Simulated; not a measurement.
An input for (SiC)4/(AlN)4 wurtzite (10-10) superlattice on SiC +3.0% (SiC held in this type, which need not be the stable form):

Input:
```yaml
crystal:
  lattice:
    - [3.184692533, 0.0, 0.0]
    - [0.0, 5.226454568, 0.0]
    - [0.0, 0.0, 21.300550186]
  atoms:
    - { symbol: Si, position: [0.0, -0.004643392, -0.000441728] }
    - { symbol: C, position: [0.0, 0.3610912, 0.002348058] }
    - { symbol: Si, position: [0.5, 0.486055347, 0.041364095] }
    - { symbol: C, position: [0.5, 0.86260301, 0.03840727] }
    - { symbol: Si, position: [0.5, -0.010164346, 0.123253805] }
    - { symbol: C, position: [0.5, 0.364163839, 0.125641467] }
    - { symbol: Si, position: [0.0, 0.489011065, 0.165919403] }
    - { symbol: C, position: [0.0, 0.863836765, 0.163738203] }
    - { symbol: Si, position: [0.0, -0.010988935, 0.247851509] }
    - { symbol: C, position: [0.0, 0.363836765, 0.250032709] }
    - { symbol: Si, position: [0.5, 0.489835654, 0.290517108] }
    - { symbol: C, position: [0.5, 0.864163839, 0.288129446] }
    - { symbol: Si, position: [0.5, -0.013944653, 0.372406818] }
    - { symbol: C, position: [0.5, 0.36260301, 0.375363643] }
    - { symbol: Si, position: [0.0, 0.495356608, 0.414212641] }
    - { symbol: C, position: [0.0, 0.8610912, 0.411422855] }
    - { symbol: Al, position: [0.0, 0.004244044, 0.49785271] }
    - { symbol: N, position: [0.0, 0.387578618, 0.496207125] }
    - { symbol: Al, position: [0.5, 0.514570703, 0.538390201] }
    - { symbol: N, position: [0.5, 0.887483552, 0.540518636] }
    - { symbol: Al, position: [0.5, 0.012161401, 0.624120898] }
    - { symbol: N, position: [0.5, 0.388443884, 0.622727094] }
    - { symbol: Al, position: [0.0, 0.512935402, 0.664173626] }
    - { symbol: N, position: [0.0, 0.888628909, 0.665264585] }
    - { symbol: Al, position: [0.0, 0.012935402, 0.749597286] }
    - { symbol: N, position: [0.0, 0.388628909, 0.748506328] }
    - { symbol: Al, position: [0.5, 0.512161401, 0.789650014] }
    - { symbol: N, position: [0.5, 0.888443884, 0.791043818] }
    - { symbol: Al, position: [0.5, 0.014570703, 0.875380712] }
    - { symbol: N, position: [0.5, 0.387483552, 0.873252276] }
    - { symbol: Al, position: [0.0, 0.504244044, 0.915918202] }
    - { symbol: N, position: [0.0, 0.887578618, 0.917563788] }
basis:
  ecutwfc: 500
  ecutrho_ratio: 4
  xc_grid: 4
kpoints:
  mp_grid: { grid: [8, 5, 1] }
hamiltonian:
  xc: r2scan
  dispersion: none
  pseudopotentials: { kind: paw }
scf:
  n_extra_bands: 13
  occupations: { method: fermi_dirac, width: 0.01 }
  convergence: { dr2_threshold: 0.000000001 }
output:
  eigenstates:
    kpoints:
      - [0, 0, 0]
      - [0, 0, 0.5]
      - [0.5, 0.5, 0]
      - [0.5, 0, 0]
      - [0, 0.5, 0]
    e_range: [-4, 6]
    localisation: true
  eigenvalues: true
```

These are r2SCAN (plane waves to 500 eV, PAW) values and carry that method's errors. Spin–orbit coupling is left out. Its k-point mesh 8×5×1, Fermi–Dirac width 0.01 eV.

Task: What does the end of the output print (band table and long remarks left out, numbers rounded to eight decimals)?

Result: 
```
SCF converged after 10 iterations
Free energy (F): -14556.583936 eV
Harris-Foulkes:  -14556.583936 eV  (|F-HF|=4.17e-10)
Internal energy: -14556.583936 eV  (E = F + TS)
E sigma→0 (E₀):  -14556.583936 eV
Fermi energy:    9.732913 eV
--- Per-component energies (eV) ---
  E_band       = 221.002784
  E_kinetic    = 2322.653604
  E_local      = -2720.820801  (includes V_loc(G=0)·N_el)
  E_nonlocal   = 825.599745
  E_hartree    = 916.722375
  E_xc         = -1585.235386
  E_vxc        = -1880.315267  (∫ρ·V_xc dr)
  E_paw        = -9776.043779  (= ΣΔE_a)
  E_vpaw       = -254.742260  (= ΣTr[D̂ρ^β])
  E_aug_tail   = 0.000205  (compensation charges beyond the density's cutoff)
  E_vtau       = 95.183341  (kinetic-family band-sum trace: ∫τ·v_τ [+ j·A + Jᵃ·Aᵃ] dr)
  E_ewald      = -4537.932865
  E_core_change = -1.527035  (= ΣΔE_core)
  E_smearing   = 0.000000  (= −TS)
  E_closure    = 0.000000  (closes the sum)
  Σ components = -14556.583936   (vs F -14556.583936, Δ=0.00e0)
```

Cost: roughly 60 core-seconds.
